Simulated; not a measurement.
Starting geometry of a relaxation of a model of amorphous In24O30, as a machine-learned potential (CHGNet) left it. It is a model cell: composition and starting density were chosen by hand, and all elements were melted together. Formal charges leave 12 electrons over.

```
CELL_PARAMETERS angstrom
      9.34959     0.00000     0.00000
      0.00000     9.34959     0.00000
      0.00000     0.00000     9.34959
ATOMIC_POSITIONS crystal
  In 0.78280 0.00649 0.90518
  In 0.76792 0.26460 0.21201
  In 0.02919 0.00980 0.63451
  In 0.11833 0.34573 0.37317
  In 0.55115 0.25829 0.86207
  In 0.67837 0.10522 0.55108
  In 0.46724 0.51684 0.24878
  In 0.62992 0.86551 0.20045
  In 0.22713 0.76265 0.15415
  In 0.23777 0.03496 0.91784
  In 0.06350 0.35720 0.99315
  In 0.80501 0.75849 0.55388
  In 0.99812 0.98220 0.26404
  In 0.18898 0.65986 0.51901
  In 0.89096 0.58744 0.24179
  In 0.56096 0.45557 0.52065
  In 0.88191 0.38911 0.63359
  In 0.39836 0.16686 0.20903
  In 0.98775 0.69724 0.87335
  In 0.49088 0.85087 0.79085
  In 0.35202 0.95879 0.47457
  In 0.71853 0.58135 0.92001
  In 0.31080 0.56651 0.85858
  In 0.27186 0.26265 0.65155
  O  0.99043 0.47566 0.81100
  O  0.87436 0.98177 0.46976
  O  0.17390 0.85065 0.38520
  O  0.74140 0.30491 0.46181
  O  0.28927 0.18655 0.41086
  O  0.50205 0.25184 0.63690
  O  0.26667 0.49278 0.65489
  O  0.65518 0.80747 0.96455
  O  0.51518 0.48076 0.89515
  O  0.01842 0.76742 0.64782
  O  0.68939 0.91404 0.68724
  O  0.44295 0.74030 0.21098
  O  0.54822 0.01382 0.37328
  O  0.04993 0.24105 0.58104
  O  0.21690 0.00506 0.14098
  O  0.73748 0.72364 0.34417
  O  0.25195 0.26671 0.88450
  O  0.98528 0.20850 0.25780
  O  0.18287 0.55321 0.03838
  O  0.30440 0.79487 0.91487
  O  0.76193 0.19923 0.76820
  O  0.72437 0.56590 0.65998
  O  0.39980 0.77047 0.59390
  O  0.25786 0.52605 0.34152
  O  0.25343 0.02931 0.67821
  O  0.00450 0.00173 0.86130
  O  0.98554 0.52551 0.45760
  O  0.78789 0.02421 0.14040
  O  0.99615 0.77939 0.16295
  O  0.47930 0.04998 0.90839
```

All values below come from PBE, scalar-relativistic without spin-orbit coupling (plane waves to 420 eV, PAW). Sampling: one k-point at (1/4, 1/4, 1/4); Fermi-Dirac width 0.1 eV; no spin polarisation. The cell may change its volume and shape.

Cut-offs for bonds: In-In 3.12 Å, In-O 2.64 Å, O-O 1.58 Å. Two cations that share two anions don't count as bonded, nor two that share one unless they lie closer than In-In 3.04 Å.

Problem. What does the relaxation do?

Solution. The energy falls by 62 meV/atom in 58 steps, and the largest force component goes from 0.62 to 0.011 eV/Å. The run converged. The volume changes by +0.1 %, to 817.8 Å³ (the energy change holds a step of up to some meV/atom where a fresh plane-wave basis is taken at the new cell). Stress components of up to 0.1 GPa stay. Mean coordination at one set of cut-offs (metal atoms count anions alone where O, N, F or Cl are present): In 4.46 to 4.71, O 3.57 to 3.77.

Problem. Which 6 atoms move most, and how (Å, apart from the cell's own change and a common shift)?

Solution. 
| atom | dx | dy | dz |
|---|---|---|---|
| In7 | 0.11 | 0.88 | 1.03 |
| O51 | -0.70 | -0.71 | -0.80 |
| O32 | -0.86 | -0.62 | -0.38 |
| O34 | -0.17 | -1.01 | -0.30 |
| In18 | 0.40 | 0.90 | 0.20 |
| In23 | 0.82 | 0.41 | 0.40 |
